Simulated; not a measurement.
```
CELL_PARAMETERS angstrom
     10.94434     0.00000     0.00000
     -5.47217     9.47808     0.00000
      0.00000     0.00000    24.59000
ATOMIC_POSITIONS crystal
  S  0.16659 0.50002 0.36811
  S  0.33343 0.83341 0.36811
  S  0.16668 0.00005 0.36825
  S  0.33320 0.33324 0.36816
  S  0.49998 0.66657 0.36811
  S  0.50003 0.16666 0.36811
  S  0.66663 0.49997 0.36811
  S  0.83337 0.83332 0.36825
  S  0.66676 0.99996 0.36816
  S  0.83334 0.33337 0.36811
  S  0.00004 0.66680 0.36816
  S  0.99995 0.16663 0.36825
  W  0.16675 0.66673 0.43221
  W  0.33351 0.00004 0.43226
  W  0.16671 0.16675 0.43235
  W  0.33327 0.50002 0.43221
  W  0.49998 0.83325 0.43221
  W  0.50001 0.33332 0.43221
  W  0.66653 0.66649 0.43226
  W  0.83325 0.99995 0.43235
  W  0.66668 0.16669 0.43221
  W  0.83331 0.49999 0.43221
  W  0.00005 0.83329 0.43235
  W  0.99996 0.33347 0.43226
  S  0.16672 0.50023 0.49626
  S  0.33352 0.83328 0.49626
  S  0.16703 0.00010 0.49632
  S  0.33358 0.33368 0.49627
  S  0.49977 0.66648 0.49626
  S  0.50023 0.16684 0.49625
  S  0.66661 0.49977 0.49625
  S  0.83307 0.83297 0.49632
  S  0.66632 0.99989 0.49627
  S  0.83316 0.33339 0.49625
  S  0.00011 0.66642 0.49627
  S  0.99990 0.16693 0.49632
  B  0.10515 0.84209 0.63322
  B  0.05268 0.42102 0.63100
  B  0.21046 0.68421 0.63035
  B  0.36833 0.94732 0.63100
  B  0.00000 0.00000 0.63526
  B  0.15791 0.26306 0.63322
  B  0.31579 0.52626 0.63035
  B  0.47374 0.78954 0.63035
  B  0.26305 0.10513 0.63321
  B  0.42098 0.36831 0.63096
  B  0.57898 0.63167 0.63100
  B  0.73694 0.89485 0.63322
  B  0.52626 0.21044 0.63028
  B  0.68418 0.47374 0.63028
  B  0.84207 0.73695 0.63321
  B  0.63169 0.05267 0.63096
  B  0.78956 0.31582 0.63028
  B  0.94733 0.57902 0.63096
  B  0.89487 0.15793 0.63321
  N  0.12273 0.98238 0.63491
  N  0.07013 0.56138 0.63042
  N  0.22791 0.82451 0.63149
  N  0.38584 0.08760 0.63154
  N  0.01762 0.14035 0.63491
  N  0.17549 0.40340 0.63149
  N  0.33333 0.66667 0.62972
  N  0.49125 0.92987 0.63042
  N  0.28067 0.24547 0.63290
  N  0.43862 0.50875 0.63042
  N  0.59660 0.77209 0.63149
  N  0.75453 0.03520 0.63290
  N  0.54381 0.35082 0.63014
  N  0.70177 0.61416 0.63154
  N  0.85965 0.87727 0.63491
  N  0.64918 0.19299 0.63014
  N  0.80701 0.45619 0.63014
  N  0.96480 0.71933 0.63290
  N  0.91240 0.29823 0.63154
```

Level of theory: PBE+D3(BJ) (plane waves to 420 eV, PAW). Spin–orbit coupling is left out; with elements this heavy it can move edges by tenths of an eV. Its k-point mesh 3×3×1, Fermi–Dirac width 0.01 eV. A dipole correction is on.

Name the layers and their stacking, and give its binding, gap and band alignment.

HBN (√19×√19) on WS2 (√12×√12), twisted by 173.4° (WS2 trigonal-prismatic (1H); layers strained to one cell).
The step of the vacuum level across the stack (top less bottom) is -0.17 eV, the in-plane strain of hBN against the same sheet relaxed alone is +0.1 % and the interaction energy of the frozen layers is -20.4 meV/Å². The interaction energy without the D3 term at this geometry is +4.3 meV/Å², the PBE gap over the mesh and listed points off it is 1.91 eV and the valence and conduction edges under the vacuum level of the lower face is 5.69 and 3.77 eV. The valence and conduction offsets, upper less lower, from the shift of the potential inside the sheets comes out as -0.33 and +2.42 eV. The pair of offsets from the separate layers' vacuum levels is -0.12 and +2.63 eV and the alignment is type I (straddling).
